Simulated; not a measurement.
# MgO (model structure, started from the CsCl type, Pm-3m, No. 221, 2 atoms in the cell; like a known high-pressure phase)

Method: LDA (PAW).

Settings: plane-wave cutoff 520 eV, 14×14×14 k mesh, scalar-relativistic PAW data made under PBE.

Cell (relaxed at this level):

```cif
data_MgO
_chemical_formula_sum 'Mg1 O1'
_space_group_name_H-M_alt 'Pm-3m'
_space_group_IT_number 221
_space_group_name_Hall '-P 4 2 3'
_cell_length_a 2.59819
_cell_length_b 2.59819
_cell_length_c 2.59819
_cell_angle_alpha 90.000
_cell_angle_beta 90.000
_cell_angle_gamma 90.000
loop_
_atom_site_label
_atom_site_type_symbol
_atom_site_symmetry_multiplicity
_atom_site_Wyckoff_symbol
_atom_site_fract_x
_atom_site_fract_y
_atom_site_fract_z
_atom_site_occupancy
Mg1 Mg 1 a 0.00000 0.00000 0.00000 1
O1 O 1 b 0.50000 0.50000 0.50000 1
```

```
Quantity         Result
-------------  --------
C11             624 GPa
C12             -69 GPa
C44             -58 GPa
```

C44 is negative, so this structure is mechanically unstable against shear at zero pressure, and averaged polycrystal moduli (Young modulus, Poisson ratio) have no meaning for it.

It cost around 40 core-seconds (rough) of CPU time.

A model structure was made by putting elements into a prototype or built by hand; it is no filed structure, need not be a known phase, and can be a saddle point held by its symmetry.
